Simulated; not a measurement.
```
CELL_PARAMETERS angstrom
      4.05605     0.00000     0.00000
      0.00000     4.05605     0.00000
      0.00000     0.00000     4.05605
ATOMIC_POSITIONS crystal
  Hf 0.50000 0.50000 0.50000
  Si 0.00000 0.00000 0.00000
  O  0.00000 0.50000 0.50000
  O  0.50000 0.00000 0.50000
  O  0.50000 0.50000 0.00000
```

A single point on HfPbO3 with a change (Pb → Si), its geometry relaxed with PBEsol without spin-orbit coupling.

All numbers come from DFT with PBEsol, PAW potentials and a 420 eV plane-wave cutoff, spin-orbit coupling included. Γ-centred 8×8×8 mesh, Fermi–Dirac width 0.05 eV.

Question: Predict the hole mass (degenerate bands, along [100]).

Answer: 1.1, 2.9 mₑ (at R).

Question: What is the computed pressure?

Answer: -0.20 GPa.

Question: Estimate the gap character.

Answer: Indirect, R → X.

Question: Estimate the band gap.

Answer: 1.30 eV.

Single points use the geometry relaxed with PBEsol. Masses are band curvatures over ±0.01 Å⁻¹ around the edge. Whether these cells are dynamically stable was not tested. The cell was made from HfPbO3 by this change: Pb → Si; the result is a hypothetical phase, not in the database extracts checked. Many cubic perovskites are stable only at high temperature; tilts and polar distortions were not tested.
